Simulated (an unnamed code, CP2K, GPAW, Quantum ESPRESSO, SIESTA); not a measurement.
# BaS₃ (P1, 8 atoms in the cell) computed with different codes at matched settings

Self-consistent single point, at a second geometry (atoms moved at random). First geometry:

```yaml
crystal:
  lattice:
    - [7.09656, 0.00000, 0.00000]
    - [0.00000, 7.09656, 0.00000]
    - [0.00000, 0.00000, 4.30370]
  atoms:
    - { symbol: Ba, position: [0.50000, 0.50000, 0.00000] }
    - { symbol: Ba, position: [0.00000, 0.00000, 0.00000] }
    - { symbol: S, position: [0.67788, 0.82212, 0.47519] }
    - { symbol: S, position: [0.82212, 0.32212, 0.52481] }
    - { symbol: S, position: [0.32212, 0.17788, 0.47519] }
    - { symbol: S, position: [0.17788, 0.67788, 0.52481] }
    - { symbol: S, position: [0.50000, 0.00000, 0.21151] }
    - { symbol: S, position: [0.00000, 0.50000, 0.78849] }
```

Second geometry:
```xyz
8
Lattice="7.0966 0.0000 0.0000 0.0000 7.0966 0.0000 0.0000 0.0000 4.3037" Properties=species:S:1:pos:R:3 pbc="T T T"
Ba     3.5071     3.5444    -0.0101
Ba    -0.0036    -0.0240     0.0444
S      4.8078     5.7982     2.0503
S      5.8984     2.3156     2.1890
S      2.2952     1.2509     2.0437
S      1.2474     4.7999     2.2667
S      3.5579     0.0127     0.9335
S     -0.0205     3.5919     3.3935
```

Shared settings, as the unnamed code writes them: kpoints.mp_grid.grid = 3 3 5; scf.occupations.method = fixed. Potentials and cutoffs stand in the table.

```
code                                                                                                                                      model  ΔF from the first geometry (meV/atom)  pressure (GPa)  largest force (eV/Å)  gap on the mesh (eV)       cutoff
----------------  -----------------------------------------------------------------------------------------------------------------------------  -------------------------------------  --------------  --------------------  --------------------  -----------
CP2K                                                                 PBEsol, GPW, DZVP-MOLOPT-SR-GTH basis, GTH-PBE potentials (GTH_POTENTIALS)                                    4.1           -3.51                 0.416                 1.249  grid 500 Ry
GPAW                                                                                      PBEsol, GPAW PAW datasets PBEsol (made by gpaw-setup)                                    3.3           -3.97                 0.430                 1.246       550 eV
SIESTA            GGA PBEsol, numerical atomic orbitals DZP, PseudoDojo PBEsol standard norm-conserving potentials (rewritten from UPF to PSML)                                    6.7           -3.45                 0.721                 1.798  grid 400 Ry
unnamed                                                                                                         PBEsol, PAW files made with PBE                                    3.2           -4.27                 0.446                 1.278       420 eV
Quantum ESPRESSO                                                          PBEsol, PseudoDojo standard norm-conserving (PBESOL) pseudopotentials                                    3.1           -4.30                 0.455                 1.268        60 Ry
```

Size of the force on each atom (eV/Å): Sizes of forces hide their directions.

| code | Ba1 | Ba2 | S3 | S4 | S5 | S6 | S7 | S8 |
|---|---|---|---|---|---|---|---|---|
| CP2K | 0.106 | 0.102 | 0.287 | 0.397 | 0.106 | 0.321 | 0.334 | 0.416 |
| GPAW | 0.095 | 0.088 | 0.357 | 0.396 | 0.044 | 0.239 | 0.342 | 0.430 |
| SIESTA | 0.136 | 0.142 | 0.130 | 0.495 | 0.542 | 0.721 | 0.394 | 0.357 |
| unnamed code | 0.091 | 0.081 | 0.377 | 0.412 | 0.061 | 0.234 | 0.351 | 0.446 |
| Quantum ESPRESSO | 0.091 | 0.080 | 0.389 | 0.417 | 0.067 | 0.224 | 0.355 | 0.455 |

Gaps are read on the mesh.

The spread over the programs that give each value: ΔF from the first geometry within 3.6 meV/atom; pressure within 0.85 GPa; largest force within 0.305 eV/Å; gap on the mesh within 0.552 eV.

CP2K and SIESTA use small atom-centred bases, whose incompleteness enters pressures, forces and empty levels differently from a plane-wave cutoff. The unnamed code's pressure is given at a fixed set of plane waves, as the other plane-wave codes print theirs. In the gap, SIESTA (by 0.530) lies more than 0.12 eV from the median of the plane-wave programs. In the force vectors, CP2K (by 0.118) and SIESTA (by 0.557) lie more than 0.08 eV/Å from the median of the plane-wave programs.

The starting cell comes from a database of computed structures (which also holds hypothetical and non-ambient phases and stackings), without a prior relaxation at this level. Its lattice was rescaled by a random factor within 2.5 % of one. For this run, on top of that: atoms moved at random.

Keys are those of the unnamed code.
